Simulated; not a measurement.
# GeO2: pressure series

Base system: GeO2 (space group P3_121, No. 152; a = 5.093 Å, c = 5.768 Å).

Cell and atoms are relaxed at each pressure.

All numbers come from plane-wave PAW DFT at the PBE level (unnamed code 420 eV), no spin-orbit coupling.

Computed cases, in order: pressure −1 GPa; 0 GPa (base); pressure 18 GPa; pressure 30 GPa; pressure 45 GPa; pressure 60 GPa.

Problem. Between which two neighbouring cases does the gap turn between direct and indirect?

Solution. Between pressure 30 GPa (3.22 eV, indirect, K–Γ (62 % along) → Γ) and pressure 45 GPa (3.04 eV, direct at Γ). The whole series: pressure −1 GPa: 3.16 eV, indirect, K → Γ; 0 GPa (base): 3.22 eV, indirect, K → Γ; pressure 18 GPa: 3.32 eV, indirect, k = (0.125, 1/4, 0) in the run's primitive reciprocal basis → Γ; pressure 30 GPa: 3.22 eV, indirect, K–Γ (62 % along) → Γ; pressure 45 GPa: 3.04 eV, direct at Γ; pressure 60 GPa: 2.83 eV, direct at Γ.

Load acts through the strain it causes; cell and atoms are relaxed under it. No phonon test of stability was made. No other phases were tried under pressure.
